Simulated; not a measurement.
# A computed series for In2O3: element substitutions

Base system: In₂O₃ in the corundum structure (space group R-3c, No. 167).

```xyz
10
Lattice="2.7563 1.5913 4.8451 -2.7563 1.5913 4.8451 0.0000 -3.1827 4.8451" Properties=species:S:1:pos:R:3 pbc="T T T"
In     0.0000     0.0000     2.0718
In     0.0000     0.0000    12.4635
In     0.0000     0.0000     5.1959
In     0.0000     0.0000     9.3394
O      0.8155    -1.7702     8.4789
O     -0.8155     1.7702     6.0564
O      1.1253     1.5913     8.4789
O     -1.1253    -1.5913     6.0564
O     -1.9408     0.1788     8.4789
O      1.9408    -0.1788     6.0564
```

Each row replaces one element on all its sites; cell and atoms are relaxed.

The values are results of PBEsol/PAW, without spin-orbit coupling, not measurements.

Base values:

- Lattice parameter a = 5.513 Å

Q: The aim is a lattice parameter a between 4.174 Å and 4.624 Å. Which of these changes reaches it?
A. In → B
B. In → Cd
C. In → Hg

A: A, In → B. It gives 4.375 Å; In → Hg gives 5.750 Å; In → Cd gives 5.631 Å. Changes not listed may reach it too

The magnetic state is the one reached from the starting moments; lower states were not searched for. A substituted structure can be a hypothetical phase: it was relaxed in the symmetry of its start and not tested for stability. B2O3 changed shape or symmetry markedly on relaxing and may have left the parent's structure type.
